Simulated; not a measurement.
# Effect of isotropic strain +1.05 % on SnTe

The parent structure is SnTe in the rock salt structure (space group Fm-3m, No. 225; a = 6.409 Å).

It is then changed as follows: the cell is scaled by 1.0105 in all directions, atoms relaxed at fixed cell.

Calculations: unnamed code, PBE, PAW, cutoff 420 eV, no spin-orbit coupling, earlier PAW set. k-mesh 13×13×13 (Γ-centred); smearing 0.05 eV (Fermi–Dirac).

```json
[
 {"quantity": "volume per atom", "base": "32.91 Å³", "changed": "33.96 Å³", "shift": "+1.05 Å³"},
 {"quantity": "space group", "base": "Fm-3m (No. 225)", "changed": "Fm-3m (No. 225)", "shift": "–"},
 {"quantity": "shortest interatomic distance", "base": "3.205 Å", "changed": "3.238 Å", "shift": "+0.0336 Å"},
 {"quantity": "energy relative to the base (free energy F)", "base": "0 meV/atom", "changed": "+3.9 meV/atom", "shift": "+3.9 meV/atom"},
 {"quantity": "pressure", "base": "0.01 GPa", "changed": "-1.18 GPa", "shift": "-1.184 GPa"},
 {"quantity": "band gap", "base": "0.05 eV", "changed": "0.14 eV", "shift": "+0.084 eV"},
 {"quantity": "gap character", "base": "direct at L", "changed": "direct at L", "shift": "–"},
 {"quantity": "mean gap deformation potential ΔEg/Δln V", "base": "–", "changed": "+2.7 eV", "shift": "–"},
 {"quantity": "width of the top valence band", "base": "3.49 eV", "changed": "3.28 eV", "shift": "-0.21 eV"},
 {"quantity": "electron mass (principal values)", "base": "–", "changed": "0.069, 0.12, 0.12 mₑ (at L)", "shift": "–"},
 {"quantity": "valley order (the lowest conduction-band minima on the path, energy above the VBM, named in the base's zone)", "base": "L along ⟨111⟩ 0.05 eV; a point along ⟨110⟩, about 0.6 Å⁻¹ from Γ 0.58 eV; a point along ⟨100⟩, about 0.3 Å⁻¹ from Γ 1.02 eV", "changed": "L along ⟨111⟩ 0.14 eV; a point along ⟨110⟩, about 0.6 Å⁻¹ from Γ 0.64 eV; a point along ⟨100⟩, about 0.3 Å⁻¹ from Γ 1.00 eV", "shift": "–"}
]
```

Spin-orbit coupling matters here: with it, SnTe has an inverted gap near L, which expansion first narrows. The widening of the gap and the positive deformation potential above belong to the calculation without it and should not be carried over to the real material. The valleys away from L are read at sampled path points that differ slightly between the two cells, so small shifts in their energies mean little. Effective masses come from finite differences of ±0.01 Å⁻¹. Stability against distortions was not tested. The zero or small gap of SnTe can change with the level of theory.
